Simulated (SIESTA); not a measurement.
A self-consistent single point of RuO2 (Cmm2, 6 atoms in the cell) with SIESTA.

Method of the run: GGA PBEsol, numerical atomic orbitals TZDP, PseudoDojo PBEsol standard norm-conserving potentials (rewritten from UPF to PSML) (SIESTA).

```yaml
crystal:
  lattice:
    - [4.50347, 0.00000, 0.00000]
    - [0.00000, 4.50347, 0.00000]
    - [0.00000, 0.00000, 3.11933]
  atoms:
    - { symbol: Ru, position: [0.00000, 0.00000, 0.01603] }
    - { symbol: Ru, position: [0.50000, 0.50000, 0.50000] }
    - { symbol: O, position: [0.30600, 0.30600, 0.00000] }
    - { symbol: O, position: [0.80600, 0.19400, 0.50000] }
    - { symbol: O, position: [0.19400, 0.80600, 0.50000] }
    - { symbol: O, position: [0.69400, 0.69400, 0.00000] }
```

Reference input (self-consistent single point, DFT, GGA PBEsol, numerical atomic orbitals DZP, PseudoDojo PBEsol standard norm-conserving potentials (rewritten from UPF to PSML)): XC.functional = GGA; XC.authors = PBEsol; potentials = PseudoDojo PBEsol standard; PAO.BasisSize = DZP; PAO.EnergyShift = 0.01 Ry; MeshCutoff = 400 Ry; kgrid.MonkhorstPack = 3 3 4; OccupationFunction = MP; OccupationMPOrder = 0; ElectronicTemperature = 0.1 eV; MaxSCFIterations = 150; SCF.Mixer.Method = Broyden. This run's input differs from it in these lines:

```diff
@@ -28,3 +28,3 @@
 XC.authors                   PBEsol
-PAO.BasisSize                DZP
+PAO.BasisSize                TZDP
 PAO.EnergyShift              0.01 Ry
```

The program printed (abridged):

```
reinit: Reading from file input.fdf

reinit: System Name: RuO2
reinit: System Label: siesta

POLgen: Polarization orbital for state 2p
Split-norm parameter is too small, (degenerate 2nd zeta):   0.150000
stopping program

Stopping Program from Node:    0
Stopping Program from Node:    0
```

The program stopped before any SCF iteration, while it built the basis. TZDP asks for a second polarization orbital, and for oxygen's 2p shell this second zeta came out degenerate at a split norm of 0.15.

The starting cell has typed, rounded lattice constants, without a prior relaxation at this level. Its lattice was rescaled by up to half a per cent. One atom was moved a little off its site on purpose.
